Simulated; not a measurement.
A user runs the unnamed code on MnZn3 (Pm-3m, 4 atoms in the cell) and asks whether the run is sound. The aim is a self-consistent single point with DFT, PBEsol, plane waves, default PAW files made with PBE.

Input as run:

Unnamed-code input:
```yaml
# MnZn3
crystal:
  lattice:
    - [3.86000000, 0.00000000, 0.00000000]
    - [0.00000000, 3.86000000, 0.00000000]
    - [0.00000000, 0.00000000, 3.86000000]
  atoms:
    - { symbol: Mn, position: [0.00000000, 0.00000000, 0.00000000], spin: 4.0 }
    - { symbol: Zn, position: [0.00000000, 0.50000000, 0.50000000] }
    - { symbol: Zn, position: [0.50000000, 0.00000000, 0.50000000] }
    - { symbol: Zn, position: [0.50000000, 0.50000000, 0.00000000] }
basis:
  ecutwfc: 145.0
kpoints:
  mp_grid: { grid: [11, 11, 11] }
hamiltonian:
  xc: pbesol
  pseudopotentials: { kind: paw }
magnetization:
  spin_polarized: true
scf:
  occupations: { method: fermi_dirac, width: 0.136 }
output:
  forces: true
  eigenvalues: true
  stress: true
```

Log, with long lists cut:

```
WARN basis.ecutwfc = 145 eV is below the records' recommended cutoff, and the density's cutoff is lower with it unless basis.ecutrho_ratio is high enough to …
   [... lines left out ...]
Basis set: ecut = 145 eV, 251 PW (Γ), exchange–correlation on 32×32×32 points (8 copies of the dense FFT grid, shifted against one another)
Bands: 33, of which v1, the nominal top of the filled ones, is band 26 counted from 1 (25 counted from 0)
Symmetry: 48 space group operations
Space group: Pm-3m (ITA 221), of the structure as read, at distance tolerance 3.9e-5 Å
Magnetic group: BNS 221.92 (UNI 1594), of the structure as read, at distance tolerance 3.9e-5 Å
k-points: 56 of 1331
PAW frozen core: Mn, regenerated for the run's functional, and the local potential with it
PAW frozen core: Zn, regenerated for the run's functional, and the local potential with it
Initial density: superposition of atomic densities (chi_scale 0.1, normalization cell)
Starting moments: Σ|m| = 4 μB on 1 of 4 sites
Initial wavefunctions: pseudopotential atomic-orbital guess
Eigensolver: davidson
Functional: x = pbesol(κ = 0.804, μ = 0.12345679012345678), c = pbesol(β = 0.046)
SCF iter   1: F=—  HF=-13612.111011 eV  |F-HF|=—  |Δ(HF+E_count)|=         —  Δρ=3.86e-1 (↑3.86e-1 ↓2.21e-1)  dr2=1.03e2  dr2_m=1.08e1  M=1.140 μB ∫|m|=1.403 μB  β_m=0.30  ethr=3.10e-3  ⟨swp⟩=4.9  Hψ=11969  notcnv=0
Mixer restart at iter 1: flushing history
all-band conjugate gradients solve this SCF's bands
preconditioner: auto → Kerker (q_TF=auto, 2.674 Å⁻¹)
   [... lines left out ...]
SCF iter  14: F=—  HF=-13542.367732 eV  |F-HF|=—  |Δ(HF+E_count)|=   9.03e-8  Δρ=3.10e-6 (↑2.80e-6 ↓3.10e-6)  dr2=4.07e-9  dr2_m=2.19e-9  M=3.008 μB ∫|m|=3.182 μB  β_m=0.99  ethr=2.45e-10  ⟨swp⟩=2.0  Hψ=4444  notcnv=0  defer=26
SCF iter  15: F=-13542.367732 eV  HF=-13542.367732 eV  |F-HF|=6.27e-8  |Δ(HF+E_count)|=   1.33e-8  Δρ=6.45e-6 (↑3.17e-6 ↓6.45e-6)  dr2=7.50e-8  dr2_m=1.54e-9  M=3.008 μB ∫|m|=3.182 μB  ethr=7.97e-12  ⟨swp⟩=2.2  Hψ=11931  notcnv=0
SCF 1 converged in 15 iterations: F = -13542.367732 eV  dr2 = 7.50e-8
Crystal: 4 atoms, lattice volume = 57.512 Å³
Initial density: read from a saved state, or passed on in memory by an earlier SCF of this step, an earlier step, the calling program or the single point that …
Starting moments: Σ|m| = 4 μB on 1 of 4 sites; this step starts from the density that it was given
Initial wavefunctions: those read from a saved state, or passed on in memory by an earlier step or the calling program
iter 1 solved again at ethr=1.47e-10 eV; its pass at ethr=1.96e-6 eV (dr2=7.50e-8 eV) is discarded
   [... lines left out ...]
preconditioner: auto → Kerker (q_TF=auto, 2.674 Å⁻¹)
spin=Collinear: Kerker preconditioning applied to the charge; magnetization (m = ρ↑ − ρ↓) channel mixes plain (no charge-response kernel on spin).
Absolute magnetization: 3.1724 μB (∫|ρ↑−ρ↓|, with the PAW one-centre terms)
Free energy (F): -13542.367732 eV
Fermi energy:    11.883096 eV
   [... lines left out ...]
   [... zero for the other atoms too ...]
--- Stress (GPa, compression-positive) ---
       13.335568       0.000000       0.000000
        0.000000      13.335568       0.000000
       -0.000000       0.000000      13.335568
  P = ⅓ Tr σ = 13.3356 GPa (133.356 kbar)
  The stress holds the Pulay correction. Without it, at fixed plane waves, as pw.x and ABINIT print it: P = -1510.2540 GPa
```

Q: Is anything amiss in this input, and did it matter?

A: The run is not sound. The fault is a basis or grid far too coarse for these potentials. The error of an incomplete plane-wave basis or grid does not cancel at such settings. To fix it, restore the cutoff that the potentials need and check convergence. The run converged in 19 iterations without an error; against the sound input the free energy goes up by 42.3 eV/atom, the pressure goes from -8.39 to 13.34 GPa and the size of the net moment goes from 0.72 to 0.75 μB/atom. At a fixed set of plane waves, without the program's Pulay estimate, the pressure is -1510.25 GPa against -8.48 GPa.

The sound input it was made from differs as follows (other fixes are possible):
```diff
-  ecutwfc: 145.0
+  ecutwfc: 30.9 Ry
-  occupations: { method: fermi_dirac, width: 0.136 }
+  occupations: { method: fermi_dirac, width: 0.01 Ry }
```

With that input, the run converged in 12 iterations: free energy E − TS (on the zero of these files) -13711.4254 eV; Fermi level (on the code's own zero) 12.15 eV; pressure -8.39 GPa; size of the cell's spin moment 2.86 μB (DFT, PBEsol, plane waves, default PAW files made with PBE).

On the sound input: the starting cell comes from a database of published, mostly measured structures (it also holds non-ambient and calculated ones), without a prior relaxation at this level. With one magnetic atom in the cell only a parallel order is possible. With a pressure of about -8 GPa the cell is away from its equilibrium volume at this level. The unnamed code's pressure includes its estimate of the finite-basis (Pulay) stress.
